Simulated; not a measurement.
A run: MoSi2 with a change (uniaxial strain ε_xx = +1.91 %); PBE/PAW, scalar-relativistic without spin-orbit coupling.

Input:

Input:
```yaml
crystal:
  lattice:
    - [-1.6391065308, 1.6083863515, 3.9372866754]
    - [1.6391065308, -1.6083863515, 3.9372866754]
    - [1.6391065308, 1.6083863515, -3.9372866754]
  atoms:
    - { symbol: Mo, position: [0, 0, 0] }
    - { symbol: Si, position: [0.3350761631, 0.3350761631, 0] }
    - { symbol: Si, position: [0.6649238369, 0.6649238369, 0] }
basis: { ecutwfc: 420, ecutrho_ratio: 4, xc_grid: 2, fft_grid_basis: typed }
kpoints: { mp_grid: { grid: [25, 25, 25] } }
hamiltonian:
  xc: pbe
  dispersion: none
  pseudopotentials: { kind: paw }
scf: { occupations: { method: fermi_dirac, width: 0.1 }, convergence: { dr2_threshold: 0.0000000003 } }
relax: { f_tol: 0.005, max_steps: 50 }
output: { forces: true, stress: true }
checkpoint: { write: state.ck, write_every: 1000 }
```

Output (explanatory and most iteration lines left out):

```
Relaxation: its limit of steps is 50 (relax.max_steps)
Pseudopotential: Mo, paw, valence charge 14
Pseudopotential: Si, paw, valence charge 4
Crystal: 3 atoms, lattice volume = 41.520 Å³
Basis set: ecut = 420 eV, 825 PW (Γ), exchange–correlation on 64×64×64 points (8 copies of the dense FFT grid, shifted against one another)
Bands: 15, of which v1, the nominal top of the filled ones, is band 11 counted from 1 (10 counted from 0)
Symmetry: 8 space group operations
Space group: Immm (ITA 71), of the structure as read, at distance tolerance 3.5e-5 Å
k-points: 2197 of 15625
Functional: x = pbe(κ = 0.804, μ = 0.2195149727645171), c = pbe(β = 0.06672455060314922)
SCF iter   1: F=—  HF=-6229.112968 eV  |F-HF|=—  |Δ(HF+E_count)|=         —  Δρ=4.20e-3  dr2=6.19e-3  ethr=1.77e-3  ⟨swp⟩=5.1  Hψ=186179  notcnv=0
SCF iter   2: F=—  HF=-6229.112431 eV  |F-HF|=—  |Δ(HF+E_count)|=   5.37e-4  Δρ=2.21e-3  dr2=1.60e-3  ethr=2.81e-5  ⟨swp⟩=1.3  Hψ=51669  notcnv=0
SCF 1 converged in 7 iterations: F = -6229.112234 eV  dr2 = 1.20e-10
relax step   1: F+E_penalty+E_count = -6229.11223389 eV  Δ(F+E_penalty+E_count) = +0.000e0 eV  max|allowed force component| = 3.321e-2 eV/Å  Δτ_max = 0.0000 Å  (7 SCF iters, accepted)
Crystal: 3 atoms, lattice volume = 41.520 Å³
SCF iter   1: F=—  HF=-6229.112293 eV  |F-HF|=—  |Δ(HF+E_count)|=         —  Δρ=1.19e-4  dr2=1.07e-5  ethr=4.78e-8  ⟨swp⟩=2.0  Hψ=128852  notcnv=0
SCF iter   2: F=—  HF=-6229.112295 eV  |F-HF|=—  |Δ(HF+E_count)|=   1.86e-6  Δρ=6.49e-5  dr2=3.00e-6  ethr=4.78e-8  ⟨swp⟩=1.0  Hψ=33170  notcnv=0
SCF 2 converged in 5 iterations: F = -6229.112293 eV  dr2 = 1.64e-10
relax step   2: F+E_penalty+E_count = -6229.11229339 eV  Δ(F+E_penalty+E_count) = -5.950e-5 eV  max|allowed force component| = 5.226e-3 eV/Å  Δτ_max = 0.0015 Å  (5 SCF iters, accepted)
Crystal: 3 atoms, lattice volume = 41.520 Å³
SCF iter   1: F=—  HF=-6229.112291 eV  |F-HF|=—  |Δ(HF+E_count)|=         —  Δρ=2.23e-5  dr2=3.77e-7  ethr=1.69e-8  ⟨swp⟩=2.2  Hψ=83763  notcnv=0
SCF iter   2: F=—  HF=-6229.112295 eV  |F-HF|=—  |Δ(HF+E_count)|=   3.68e-6  Δρ=1.20e-5  dr2=1.04e-7  ethr=1.72e-9  ⟨swp⟩=1.0  Hψ=50531  notcnv=0
SCF 3 converged in 4 iterations: F = -6229.112295 eV  dr2 = 1.46e-10
relax step   3: F+E_penalty+E_count = -6229.11229490 eV  Δ(F+E_penalty+E_count) = -1.505e-6 eV  max|allowed force component| = 8.317e-6 eV/Å  Δτ_max = 0.0003 Å  (4 SCF iters, accepted)
SCF converged after 4 iterations
Free energy (F): -6229.112295 eV
Internal energy: -6229.101772 eV  (E = F + TS)
E sigma→0 (E₀):  -6229.107034 eV
Entropy (-TS):   -0.010522 eV (-3.507 meV/atom)
Fermi energy:    15.367269 eV
--- Forces (eV/Å), atoms counted from 1 ---
  atom   1  Mo     0.00000000     0.00000000     0.00000000
  atom   2  Si     0.00000000     0.00000000    -0.00000832
  atom   3  Si     0.00000000     0.00000000     0.00000832
--- Stress (GPa, compression-positive) ---
       -7.057564       0.000000       0.000000
        0.000000      -1.985205       0.000000
        0.000000       0.000000      -1.576148
  P = ⅓ Tr σ = -3.5396 GPa (-35.396 kbar)
--- Relaxed structure (3 steps of the walk, 3 accepted, 0 SCFs on fresh bases) ---
  atoms:
    - { symbol: Mo, position: [0.0, 0.0, 0.0] }
    - { symbol: Si, position: [0.3353093714855796, 0.3353093714855796, 0.0] }
    - { symbol: Si, position: [0.6646906285144204, 0.6646906285144204, 0.0] }
```

No phonon test of stability was made. All final runs are without spin polarisation. The cell was made from MoSi2 (space group I4/mmm, No. 139) by this change: uniaxial strain ε_xx = +1.91 %.
